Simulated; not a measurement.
Consider the energy change from cell B to cell A (H taken out, in a slab cell with nine atoms a plane). Reaction: cell B → cell A + H (atom). The sign is products less reactants.

Cell A: a slab of composition C36H17Si36 built on SiC (3C, zinc blende, F-43m) (111), but with the stacking reversed midway (a twin, as in 4H-SiC), so that only the lower 45 of its Si and C atoms lie on the 3C crystal's sites, 89 atoms, hexagonal cell of 9.29 Å (74.7 Å²), symmetry P3m1 within 0.02 Å, 10.8 Å thick under 16 Å of vacuum, in-plane vectors held at the crystal's; planes from bottom to top: H9 | C9 | Si9 | C9 | Si9 | C9 | Si9 | C9 | Si9 | H8, its two faces unlike (dipole correction applied); foreign atoms: nine times H bound to 1 C at 1.11 Å; eight times H bound to 1 Si at 1.50 Å; spin state with PBE: net moment 1.0 μB a cell, k-point mesh 3×3×1.
```xyz
89
Lattice="9.2903 0.0000 0.0000 -4.6452 8.0457 0.0000 0.0000 0.0000 26.8405" Properties=species:S:1:pos:R:3 pbc="T T T"
C      0.0000     0.0000     9.1426
Si     0.0000     1.7878     9.7382
C      0.0000     1.7879    11.6330
Si     1.5486     0.8941    12.2704
C      1.5486     0.8941    14.1727
Si     0.0000     1.7881    14.7984
C      0.0000     1.7973    16.6972
Si     0.0000     0.0000    17.2820
H      0.0000     0.0000     8.0366
C     -1.5484     2.6815     9.1425
Si    -1.5486     4.4697     9.7370
C     -1.5489     4.4695    11.6313
Si     0.0000     3.5769    12.2688
C      0.0000     3.5776    14.1689
Si    -1.5483     4.4699    14.8019
C     -1.5484     4.4698    16.6985
Si    -1.5496     2.6835    17.3217
H     -1.5477     2.6824    18.8213
H     -1.5486     2.6804     8.0364
C     -3.0971     5.3639     9.1425
Si    -3.0969     7.1518     9.7382
C     -3.0968     7.1517    11.6330
Si    -1.5475     6.2572    12.2688
C     -1.5469     6.2569    14.1689
Si    -3.0966     7.1516    14.7984
C     -3.0886     7.1470    16.6972
Si    -3.0960     5.3619    17.3217
H     -3.0960     5.3642    18.8213
H     -3.0981     5.3643     8.0364
C      3.0965     0.0002     9.1425
Si     3.0967     1.7879     9.7386
C      3.0968     1.7879    11.6334
Si     4.6452     0.8939    12.2710
C      4.6452     0.8941    14.1725
Si     3.0969     1.7880    14.8036
C      3.0963     1.7877    16.7004
Si     3.0988     0.0003    17.3217
H      3.0968    -0.0008    18.8213
H      3.0956     0.0009     8.0364
C      1.5484     2.6815     9.1425
Si     1.5486     4.4697     9.7370
C      1.5489     4.4695    11.6313
Si     3.0967     3.5759    12.2710
C      3.0969     3.5758    14.1725
Si     1.5483     4.4699    14.8019
C      1.5484     4.4698    16.6985
Si     1.5496     2.6835    17.3217
H      1.5477     2.6824    18.8213
H      1.5486     2.6804     8.0364
C      0.0000     5.3638     9.1419
Si     0.0000     7.1519     9.7370
C      0.0000     7.1523    11.6313
Si     1.5475     6.2572    12.2688
C      1.5469     6.2569    14.1689
Si     0.0000     7.1516    14.8019
C      0.0000     7.1517    16.6985
Si     0.0000     5.3638    17.3185
H      0.0000     5.3638    18.8187
H      0.0000     5.3638     8.0358
C      6.1938     0.0002     9.1425
Si     6.1936     1.7879     9.7386
C      6.1936     1.7879    11.6334
Si     7.7418     0.8941    12.2704
C      7.7417     0.8941    14.1727
Si     6.1934     1.7880    14.8036
C      6.1940     1.7877    16.7004
Si     6.1915     0.0003    17.3217
H      6.1935    -0.0008    18.8213
H      6.1947     0.0009     8.0364
C      4.6452     2.6819     9.1435
Si     4.6452     4.4699     9.7386
C      4.6452     4.4698    11.6334
Si     6.1936     3.5759    12.2710
C      6.1935     3.5758    14.1725
Si     4.6452     4.4696    14.8036
C      4.6452     4.4704    16.7004
Si     4.6452     2.6819    17.3191
H      4.6452     2.6819    18.8190
H      4.6452     2.6819     8.0374
C      3.0971     5.3639     9.1425
Si     3.0969     7.1518     9.7382
C      3.0968     7.1517    11.6330
Si     4.6452     6.2575    12.2704
C      4.6452     6.2574    14.1727
Si     3.0966     7.1516    14.7984
C      3.0886     7.1470    16.6972
Si     3.0960     5.3619    17.3217
H      3.0960     5.3642    18.8213
H      3.0981     5.3643     8.0364
```

Cell B: a slab of composition C36H18Si36 built on SiC (3C, zinc blende, F-43m) (111), with the same reversed stacking midway, so that only the lower 45 of its Si and C atoms lie on the 3C crystal's sites, 90 atoms, hexagonal cell of 9.29 Å (74.7 Å²), symmetry P3m1 within 0.02 Å, 10.8 Å thick under 16 Å of vacuum, in-plane vectors held at the crystal's; planes from bottom to top: H9 | C9 | Si9 | C9 | Si9 | C9 | Si9 | C9 | Si9 | H9, its two faces unlike (dipole correction applied); foreign atoms: nine times H bound to 1 Si at 1.50 Å; nine times H bound to 1 C at 1.11 Å; spin state with PBE: run without spin, k-point mesh 3×3×1.
```xyz
90
Lattice="9.2903 0.0000 0.0000 -4.6452 8.0457 0.0000 0.0000 0.0000 26.8405" Properties=species:S:1:pos:R:3 pbc="T T T"
C      0.0000     0.0000     9.1431
Si     0.0000     1.7879     9.7385
C      0.0000     1.7879    11.6332
Si     1.5484     0.8940    12.2708
C      1.5484     0.8940    14.1720
Si     0.0000     1.7879    14.8021
C      0.0000     1.7879    16.6984
Si     0.0000     0.0000    17.3175
H      0.0000     0.0000    18.8176
H      0.0000     0.0000     8.0371
C     -1.5484     2.6819     9.1431
Si    -1.5484     4.4698     9.7385
C     -1.5484     4.4698    11.6332
Si     0.0000     3.5758    12.2708
C      0.0000     3.5758    14.1720
Si    -1.5484     4.4698    14.8021
C     -1.5484     4.4698    16.6984
Si    -1.5484     2.6819    17.3175
H     -1.5484     2.6819    18.8176
H     -1.5484     2.6819     8.0371
C     -3.0968     5.3638     9.1431
Si    -3.0968     7.1517     9.7385
C     -3.0968     7.1517    11.6332
Si    -1.5484     6.2577    12.2708
C     -1.5484     6.2577    14.1720
Si    -3.0968     7.1517    14.8021
C     -3.0968     7.1517    16.6984
Si    -3.0968     5.3638    17.3175
H     -3.0968     5.3638    18.8176
H     -3.0968     5.3638     8.0371
C      3.0968     0.0000     9.1431
Si     3.0968     1.7879     9.7385
C      3.0968     1.7879    11.6332
Si     4.6452     0.8940    12.2708
C      4.6452     0.8940    14.1720
Si     3.0968     1.7879    14.8021
C      3.0968     1.7879    16.6984
Si     3.0968     0.0000    17.3175
H      3.0968     0.0000    18.8176
H      3.0968     0.0000     8.0371
C      1.5484     2.6819     9.1431
Si     1.5484     4.4698     9.7385
C      1.5484     4.4698    11.6332
Si     3.0968     3.5758    12.2708
C      3.0968     3.5758    14.1720
Si     1.5484     4.4698    14.8021
C      1.5484     4.4698    16.6984
Si     1.5484     2.6819    17.3175
H      1.5484     2.6819    18.8176
H      1.5484     2.6819     8.0371
C      0.0000     5.3638     9.1431
Si     0.0000     7.1517     9.7385
C      0.0000     7.1517    11.6332
Si     1.5484     6.2577    12.2708
C      1.5484     6.2577    14.1720
Si     0.0000     7.1517    14.8021
C      0.0000     7.1517    16.6984
Si     0.0000     5.3638    17.3175
H      0.0000     5.3638    18.8176
H      0.0000     5.3638     8.0371
C      6.1936     0.0000     9.1431
Si     6.1936     1.7879     9.7385
C      6.1936     1.7879    11.6332
Si     7.7419     0.8940    12.2708
C      7.7419     0.8940    14.1720
Si     6.1936     1.7879    14.8021
C      6.1936     1.7879    16.6984
Si     6.1936     0.0000    17.3175
H      6.1936     0.0000    18.8176
H      6.1936     0.0000     8.0371
C      4.6452     2.6819     9.1431
Si     4.6452     4.4698     9.7385
C      4.6452     4.4698    11.6332
Si     6.1936     3.5758    12.2708
C      6.1936     3.5758    14.1720
Si     4.6452     4.4698    14.8021
C      4.6452     4.4698    16.6984
Si     4.6452     2.6819    17.3175
H      4.6452     2.6819    18.8176
H      4.6452     2.6819     8.0371
C      3.0968     5.3638     9.1431
Si     3.0968     7.1517     9.7385
C      3.0968     7.1517    11.6332
Si     4.6452     6.2577    12.2708
C      4.6452     6.2577    14.1720
Si     3.0968     7.1517    14.8021
C      3.0968     7.1517    16.6984
Si     3.0968     5.3638    17.3175
H      3.0968     5.3638    18.8176
H      3.0968     5.3638     8.0371
```

Reference: an isolated H atom (doublet) in a box of 11 × 11 × 12 Å.

Computed with an electronic-structure code (plane waves, PAW), its PAW set soft_1, cutoff 420 eV, 500 eV for r2SCAN. The structures are at rest with PBE, within the held lattices; other levels are single points on them. HSE06 runs on coarser k-point meshes, mended by the PBE difference between the two meshes. Neutral cells; Fermi-Dirac smearing of at most 0.05 eV in the solids, energies taken to zero width. The lattices are those relaxed with PBE or held as stated, so at other levels the solids can be strained, which adds to the spread. Larger cells are relaxed from a start prepared with the learned potential CHGNet, on a coarser mesh till forces fall under 0.03 eV/Å, which some starts already meet. A dispersion term (D3(BJ), or D4 for r2SCAN) was computed beside these levels and is taken off wherever the name lacks it. Space groups of crystals are read within 0.01 Å. No zero-point or thermal terms. Cells are local rest points, mostly with their start's symmetry. Spin states are those reached from the starting moments, not proven ground states. Values are for these cell sizes. Cell A has symmetry P3m1 within 0.02 Å and got no random move, so less symmetric positions, which may lie lower, weren't tried. Cell B has symmetry P3m1 within 0.02 Å and got no random move, so less symmetric positions, which may lie lower, weren't tried.

Question: Predict the value from PBE.

Answer: 3.78 eV, for cell B → cell A + H (atom).

Question: List the value at the remaining levels and say how far they part.

Answer: 
| Method | value (eV) | less PBE |
|---|---|---|
| r2SCAN | 3.90 | 0.12 |
| HSE06 | 3.87 | 0.09 |

The levels shown span 0.12 eV, from PBE (3.78) to r2SCAN (3.90).

The program is an electronic-structure code.
